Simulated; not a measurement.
Starting structure for NH3 on the (100) surface of silicon (2x1 dimers with OH on every atom; a constructed slab, bottom: dihydride, held), one in a cell of 60 Å², started at the site 'top H'.

```xyz
52
Lattice="7.7357 0.0000 0.0000 0.0000 7.7357 0.0000 0.0000 0.0000 32.0000" Properties=species:S:1:pos:R:3 pbc="T T T"
Si     1.9339     0.0000    10.6372
Si     1.9339     3.8679    10.6372
Si     5.8018     0.0000    10.6372
Si     5.8018     3.8679    10.6372
Si     1.9339     1.9339    12.0047
Si     1.9339     5.8018    12.0047
Si     5.8018     1.9339    12.0047
Si     5.8018     5.8018    12.0047
Si    -0.0140     1.9339    13.3676
Si    -0.0140     5.8018    13.3676
Si     3.8819     1.9339    13.3671
Si     3.8819     5.8018    13.3671
Si    -0.0325     0.0000    14.7324
Si    -0.0325     3.8679    14.7324
Si     3.9010     0.0000    14.7314
Si     3.9010     3.8679    14.7314
Si     1.9350     0.0000    16.0201
Si     1.9350     3.8679    16.0201
Si     5.8015     0.0000    16.1710
Si     5.8015     3.8679    16.1710
Si     1.9327     1.9339    17.3554
Si     1.9327     5.8018    17.3554
Si     5.8002     1.9339    17.5680
Si     5.8002     5.8018    17.5680
Si     0.0823     1.9339    18.8348
Si     0.0823     5.8018    18.8348
Si     3.7826     1.9339    18.8383
Si     3.7826     5.8018    18.8383
Si     0.7090     0.0000    20.0520
Si     0.7090     3.8679    20.0520
Si     3.1323     0.0000    20.0496
Si     3.1323     3.8679    20.0496
H      3.0709     0.0000     9.6897
H      3.0709     3.8679     9.6897
H      0.7970     0.0000     9.6897
H      0.7970     3.8679     9.6897
H      6.9388     0.0000     9.6897
H      6.9388     3.8679     9.6897
H      4.6648     0.0000     9.6897
H      4.6648     3.8679     9.6897
O      0.1426     0.0000    21.6373
O      0.1426     3.8679    21.6373
H      0.8502     0.0000    22.3023
H      0.8502     3.8679    22.3023
O      3.5023     0.0000    21.6929
O      3.5023     3.8679    21.6929
H      4.4416     0.0000    21.9351
H      4.4416     3.8679    21.9351
N      0.8502     0.0000    23.5622
H      1.7902     0.0000    23.9422
H      0.3802     0.8141    23.9422
H      0.3802    -0.8141    23.9422
```

Computed with PBE (plane waves to 420 eV, PAW).

Model: 52-atom slab, 12.6 Å thick at the start with caps and adatoms under the adsorbate (thin: gaps and levels are the slab's own), 3x3x1 mesh, Fermi-Dirac 0.01 eV, dipole correction, 24 atoms held, the rest relaxed; symmetry of the start imposed; no spin, no spin-orbit, no U, no dispersion correction. Held atoms (counted from 1): 1, 2, 3, 4, 5, 6, 7, 8, 9, 10, 11, 12, 13, 14, 15, 16, 33, 34, 35, 36, 37, 38, 39, 40.

**Question.** Which atoms move most when this structure relaxes, how far, and what energy is gained?

**Answer.** the energy falls by 1.75 eV. At the end no host atom lies within bonding distance. In PBE this state lies 0.08 eV over the lowest of the starts that converged ('top H #2'). Moves over a fifth of the largest (Å, atoms counted from 1):

```json
[
 {"atom": "H51", "Δx": "1.21", "Δy": "0.01", "Δz": "0.39"},
 {"atom": "H52", "Δx": "1.21", "Δy": "-0.01", "Δz": "0.39"},
 {"atom": "H50", "Δx": "0.74", "Δy": "0.00", "Δz": "-0.70"},
 {"atom": "N49", "Δx": "0.77", "Δy": "0.00", "Δz": "0.17"},
 {"atom": "H43", "Δx": "-0.33", "Δy": "0.00", "Δz": "0.12"},
 {"atom": "H47", "Δx": "0.29", "Δy": "0.00", "Δz": "-0.23"},
 {"atom": "O45", "Δx": "0.25", "Δy": "0.00", "Δz": "-0.04"}
]
```

Path of the relaxation:

```
step  E − E_final (eV)  largest force component (eV/Å)
----  ----------------  ------------------------------
1                1.746                           7.004
2                0.528                           1.686
4                0.147                           0.533
5                0.108                           1.016
7                0.034                           0.186
8                0.012                           0.146
10               0.001                           0.059
12               0.000                           0.024
```
